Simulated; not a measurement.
Abridged output:

```
Relaxation: its limit of steps is 60 (relax.max_steps)
Pseudopotential: N, paw, valence charge 5
Pseudopotential: Zr, paw, valence charge 12
Crystal: 2 atoms, lattice volume = 24.115 Å³
Basis set: ecut = 500 eV, 609 PW (Γ), exchange–correlation on 96×96×96 points (64 copies of the dense FFT grid, shifted against one another)
Bands: 13, of which v1, the nominal top of the filled ones, is band 9 counted from 1 (8 counted from 0)
Symmetry: 48 space group operations
k-points: 165 of 4913
Functional: x = r2scan, c = r2scan; τ floored in thin density (d = 2e-4 eV/Å³)
SCF iter   1: F=—  HF=-4583.653185 eV  |F-HF|=—  |Δ(HF+E_count)|=         —  Δρ=1.21e-2  dr2=4.30e-2  dr2_τ=1.16e-1  ethr=1.77e-3  ⟨swp⟩=5.3  Hψ=10981  notcnv=0
SCF iter   2: F=—  HF=-4583.724373 eV  |F-HF|=—  |Δ(HF+E_count)|=   7.12e-2  Δρ=7.10e-3  dr2=1.14e-2  dr2_τ=6.15e-4  ethr=2.53e-4  ⟨swp⟩=2.0  Hψ=4926  notcnv=0  defer=24
SCF 1 converged in 7 iterations: F = -4583.723316 eV  dr2 = 1.38e-8
relax step   1: F+E_penalty+E_count = -4583.72331582 eV  Δ(F+E_penalty+E_count) = +0.000e0 eV  max|allowed force component| = 7.442e-29 eV/Å  Δτ_max = 0.0000 Å  P = -0.008 GPa  Ω = 24.115 Å³  (7 SCF iters, dr2 threshold 1.00e-7 eV, accepted)
[... steps on the carried basis left out ...]
relax step   4: F+E_penalty+E_count = -4583.72242237 eV  Δ(F+E_penalty+E_count) = +1.107e-4 eV  max|allowed force component| = 7.067e-30 eV/Å  Δτ_max = 0.0000 Å  P = +1.785 GPa  Ω = 23.953 Å³  stress off target by 1.47e-2 GPa  SCF on the basis re-selected at this cell (its energy is not comparable with the rows above)  (5 SCF iters)
SCF converged after 5 iterations
Free energy (F): -4583.722422 eV
Internal energy: -4583.716590 eV  (E = F + TS)
E sigma→0 (E₀):  -4583.719506 eV
Entropy (-TS):   -0.005833 eV (-2.916 meV/atom)
Fermi energy:    18.027004 eV
--- Forces (eV/Å), atoms counted from 1 ---
  atom   1  N     -0.00000000     0.00000000     0.00000000
  atom   2  Zr     0.00000000    -0.00000000     0.00000000
--- Stress (GPa, compression-positive) ---
        1.785347      -0.000000      -0.000000
       -0.000000       1.785347      -0.000000
       -0.000000      -0.000000       1.785347
  P = ⅓ Tr σ = 1.7853 GPa (17.853 kbar)
--- Relaxed structure (3 steps of the walk, 3 accepted, 1 SCFs on fresh bases) ---
  cell:  # Å, volume = 23.9535 Å³
    - [3.694144723849303e-34, 2.287948409592406, 2.287948409592406]
    - [2.287948409592406, 7.388289447698606e-34, 2.287948409592406]
    - [2.287948409592406, 2.287948409592406, 3.82152902467169e-35]
  atoms:
    - { symbol: N, position: [2.799612656208106e-34, -2.2396901249665227e-34, -1.959728859345755e-34] }
    - { symbol: Zr, position: [0.5, 0.5, 0.5] }
```

Q: What was computed, and what are the main results?

A: ZrN, 2 atoms in the cell, with the program, r2SCAN, PAW, cutoff 500 eV, no SOC, from a series relaxed to a target (pressure 1.8 GPa). The last SCF converged to F = -4583.722422 eV, or -2291.8612 eV per atom, at a pressure of 1.79 GPa. The total energy compares only with runs of the same code, potentials and settings.

Load acts through the strain it causes; cell and atoms are relaxed under it. No phonon test of stability was made. All final runs are without spin polarisation. The cell was made from ZrN in the rock salt structure (space group Fm-3m, No. 225) by this change: pressure 1.8 GPa.

Keys are those of the program.
